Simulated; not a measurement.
(Si)7/(GaP)7 zinc blende (110) superlattice on Si +1.0%, space group Pmm2.

The geometry comes from a PBE relaxation.

```xyz
28
Lattice="3.9077 0.0000 0.0000 0.0000 5.5220 0.0000 0.0000 0.0000 27.0873" Properties=species:S:1:pos:R:3 pbc="T T T"
Si     0.0000    -0.0623    -0.0009
Si     1.9539     1.2970     0.0002
Si     1.9539     2.6551     1.9330
Si     0.0000     4.0233     1.9032
Si     0.0000    -0.0992     3.8350
Si     1.9539     1.2706     3.8509
Si     1.9539     2.6605     5.7683
Si     0.0000     4.0309     5.7683
Si     0.0000    -0.0992     7.7016
Si     1.9539     1.2706     7.6857
Si     1.9539     2.6551     9.6036
Si     0.0000     4.0233     9.6334
Si     0.0000    -0.0623    11.5375
Si     1.9539     1.2970    11.5364
Ga     1.9539     2.8015    13.4388
P      0.0000     4.2173    13.4720
Ga     0.0000     0.1216    15.4137
P      1.9539     1.4969    15.4350
Ga     1.9539     2.8725    17.3739
P      0.0000     4.2501    17.3597
Ga     0.0000     0.1121    19.3120
P      1.9539     1.4887    19.3120
Ga     1.9539     2.8725    21.2500
P      0.0000     4.2501    21.2642
Ga     0.0000     0.1216    23.2103
P      1.9539     1.4969    23.1889
Ga     1.9539     2.8015    25.1851
P      0.0000     4.2173    25.1519
```

Calculation: PBE with spin-orbit coupling (plane waves to 420 eV, PAW). PBE gaps are too small against experiment. Its k-point mesh 6×5×1, Fermi–Dirac width 0.01 eV.

Question: List the levels next to the gap at Γ of this cell's own (folded) zone, from the top of the valence band (the table ends after a fixed count of bands, which can cut a degenerate set).

Answer: 
| band | E − E_v (eV) |
|---|---|
| v8 | -0.207 |
| v7 | -0.207 |
| v6 | -0.135 |
| v5 | -0.135 |
| v4 | -0.097 |
| v3 | -0.097 |
| v2 | 0.000 |
| v1 | 0.000 |
| c1 | 0.758 |
| c2 | 0.758 |
| c3 | 1.014 |
| c4 | 1.014 |
| c5 | 1.102 |
| c6 | 1.102 |
| c7 | 1.366 |
| c8 | 1.366 |
